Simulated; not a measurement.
CsCl-type RuAl, treated with r²SCAN (PAW).

Settings: plane-wave cutoff 600 eV, 22×22×22 k mesh, Fermi–Dirac smearing of 0.06 eV (chosen automatically), no spin polarisation, scalar-relativistic PAW data made under PBE.

Computed at the level's own relaxed cell.

Hill averages of the elastic tensor: K = 220.9 GPa, G = 118.0 GPa. Volume 13.262 Å³/atom, mean atomic mass 64.026 u.

Problem. Work out the density, the sound velocities of a polycrystal and the elastic Debye temperature, and Pugh's ratio at this level.

Solution. ρ = 1.66054 × 64.026/13.262 = 8.017 g/cm³. v_l = √[(K + 4G/3)/ρ] = 6.869 km/s and v_t = √(G/ρ) = 3.836 km/s. The mean follows from 3/v_m³ = 1/v_l³ + 2/v_t³: v_m = 4.271 km/s. Θ_D = (ħ/k_B) v_m (6π²/V)^(1/3) = 76.38 K Å s/km × 4.271 × 1.6467 Å⁻¹ = 537 K, counting all atoms of the cell. K/G = 1.87, to be set beside Pugh's rough bound of 1.75 between brittle and ductile metals.

The program is an electronic-structure code.
